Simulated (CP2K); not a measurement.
## Input and output of a self-consistent single point for the (100) slab of Ba (cut from a parent of space group no. 229; 2 atoms in the cell) (CP2K)

Level of theory: PBE, GPW, DZVP-MOLOPT-SR-GTH basis, GTH-PBE potentials (GTH_POTENTIALS) (CP2K).

Input as run:

```
&GLOBAL
  PROJECT scf
  RUN_TYPE ENERGY_FORCE
  PRINT_LEVEL LOW
&END GLOBAL
&FORCE_EVAL
  METHOD Quickstep
  STRESS_TENSOR ANALYTICAL
  &DFT
    BASIS_SET_FILE_NAME BASIS_MOLOPT
    POTENTIAL_FILE_NAME GTH_POTENTIALS
    &QS
      METHOD GPW
      EPS_DEFAULT 1E-10
    &END QS
    &MGRID
      CUTOFF 500
      REL_CUTOFF 40
      NGRIDS 5
    &END MGRID
    &SCF
      SCF_GUESS ATOMIC
      EPS_SCF 1E-7
      MAX_SCF 100
      ADDED_MOS 5
      &DIAGONALIZATION
        ALGORITHM STANDARD
      &END DIAGONALIZATION
      &MIXING
        METHOD BROYDEN_MIXING
        ALPHA 0.3
        NBUFFER 8
      &END MIXING
      &SMEAR ON
        METHOD MARZARI_VANDERBILT
        SIGMA [eV] 0.272
      &END SMEAR
    &END SCF
    &KPOINTS
      SCHEME MONKHORST-PACK 7 7 1
    &END KPOINTS
    &XC
      &XC_FUNCTIONAL PBE
      &END XC_FUNCTIONAL
    &END XC
    &PRINT
      &MO
        EIGENVALUES T
        OCCUPATION_NUMBERS T
        NDIGITS 8
        FILENAME mo
        &EACH
          QS_SCF 0
        &END EACH
        ADD_LAST NUMERIC
      &END MO
      &MULLIKEN OFF
      &END MULLIKEN
    &END PRINT
  &END DFT
  &SUBSYS
    &CELL
      A 4.99188800 0.00000000 0.00000000
      B 0.00000000 4.99188800 0.00000000
      C 0.00000000 0.00000000 16.51000000
      PERIODIC XYZ
    &END CELL
    &COORD
      Ba       0.00000000     0.00000000     9.51000765
      Ba       2.49594400     2.49594400     6.99999235
    &END COORD
    &KIND Ba
      BASIS_SET DZVP-MOLOPT-SR-GTH-q10
      POTENTIAL GTH-PBE-q10
    &END KIND
  &END SUBSYS
  &PRINT
    &FORCES ON
    &END FORCES
    &STRESS_TENSOR ON
    &END STRESS_TENSOR
  &END PRINT
&END FORCE_EVAL
```

Log, with long lists cut:

```
 GLOBAL| Method name                                                        CP2K
 GLOBAL| Project name                                                        scf
 GLOBAL| Run type                                                   ENERGY_FORCE

 TOTAL NUMBERS AND MAXIMUM NUMBERS

  Total number of            - Atomic kinds:                                   1
                             - Atoms:                                          2
                             - Shell sets:                                     2
                             - Shells:                                        12
                             - Primitive Cartesian functions:                 12
                             - Cartesian basis functions:                     30
                             - Spherical basis functions:                     28

  Maximum angular momentum of- Orbital basis functions:                        2
                             - Local part of the GTH pseudopotential:          2
                             - Non-local part of the GTH pseudopotential:      3

 SCF PARAMETERS         Density guess:                                    ATOMIC
                        max_scf:                                             100
                        max_diis:                                              4
                        eps_scf:                                        1.00E-07
                        eps_diis:                                       1.00E-01
                        eps_eigval:                                     1.00E-05
                        level_shift [a.u.]:                             0.000000
                        added MOs                                         5    0
                        Mixing method:                            BROYDEN_MIXING
                                                charge density mixing in g-space
                        Smear method:                         MARZARI_VANDERBILT
                        Smearing width (sigma) [a.u.]:                  1.00E-02
                        Accuracy threshold:                             1.00E-10
                        No outer SCF

 Extrapolation method: initial_guess

 Number of electrons:                                                         20
 Number of occupied orbitals:                                                 10
 Number of molecular orbitals:                                                15

 Number of orbital functions:                                                 28
 Number of independent orbital functions:                                     28

 SCF WAVEFUNCTION OPTIMIZATION

  Step     Update method      Time    Convergence         Total energy    Change
     1 NoMix/Diag. 0.30E+00      -     2.03547245       -51.0529756498 -5.11E+01
     2 Broy./Diag. 0.30E+00      -     0.02708789       -50.5920717823  4.61E-01
     3 Broy./Diag. 0.30E+00      -     0.06358351       -50.7487273719 -1.57E-01
     4 Broy./Diag. 0.30E+00      -     0.00446621       -50.8771777495 -1.28E-01
     5 Broy./Diag. 0.30E+00      -     0.00440813       -50.8827434585 -5.57E-03
     6 Broy./Diag. 0.30E+00      -     0.00762535       -50.8810823366  1.66E-03
     7 Broy./Diag. 0.30E+00      -     0.00281434       -50.8857338451 -4.65E-03
   [... 5 lines left out ...]
    13 Broy./Diag. 0.30E+00      -     0.00001043       -50.8999064387 -1.14E-05
    14 Broy./Diag. 0.30E+00      -     0.00001344       -50.8998728989  3.35E-05
    15 Broy./Diag. 0.30E+00      -     0.00000069       -50.8998535313  1.94E-05
    16 Broy./Diag. 0.30E+00      -     0.00000110       -50.8998529081  6.23E-07
    17 Broy./Diag. 0.30E+00      -     0.00000004       -50.8998531305 -2.22E-07

  *** SCF run converged in    17 steps ***

  Electronic density on regular grids:        -19.9999999997        0.0000000003
  Core density on regular grids:               19.9999999972       -0.0000000028
  Total charge density on r-space grids:       -0.0000000025
  Total charge density g-space grids:          -0.0000000025

  Overlap energy of the core charge distribution:               0.00000000000000
  Self energy of the core charge distribution:               -104.47955250884375
  Core Hamiltonian energy:                                     20.30583267246799
  Hartree energy:                                              40.57344813710014
  Exchange-correlation energy:                                 -7.29992604064079
  Smearing free energy correction:                              0.00034460943767
  Fermi energy:                                                 0.00717355729874

  Total energy:                                               -50.89985313045372

 ENERGY| Total FORCE_EVAL ( QS ) energy [hartree]            -50.899853138234704

 FORCES| Atomic forces [hartree/bohr]
 FORCES|   Atom     x               y               z               |f|
 FORCES|      1  1.55718499E-10  1.55715378E-10  1.00533357E-02   1.00533357E-02
 FORCES|      2  1.56127593E-10  1.56130211E-10 -1.00533360E-02   1.00533360E-02
 FORCES| Sum     3.11846091E-10  3.11845590E-10 -2.46866843E-10
 FORCES| Total atomic force                                       5.05409631E-10

 STRESS| Analytical stress tensor [bar]
 STRESS|                        x                   y                   z
 STRESS|      x       -1.94411693446E+03   3.77990009367E-05  -3.09310201305E-09
 STRESS|      y        3.77990009367E-05  -1.94411693446E+03  -3.41579473206E-09
 STRESS|      z       -3.09310201305E-09  -3.41579473206E-09   5.13046890944E+03
 STRESS| 1/3 Trace                                             4.14078346840E+02
```

The run converged in 17 iterations.

The starting cell has typed, rounded lattice constants, without a prior relaxation at this level. The slab is cut from that crystal, and its faces are unrelaxed. Its lattice was rescaled in the plane by a random factor within 2.5 % of one. Values carry the incompleteness of an atom-centred basis.

Cost on one core of a shared machine: roughly 30 s.
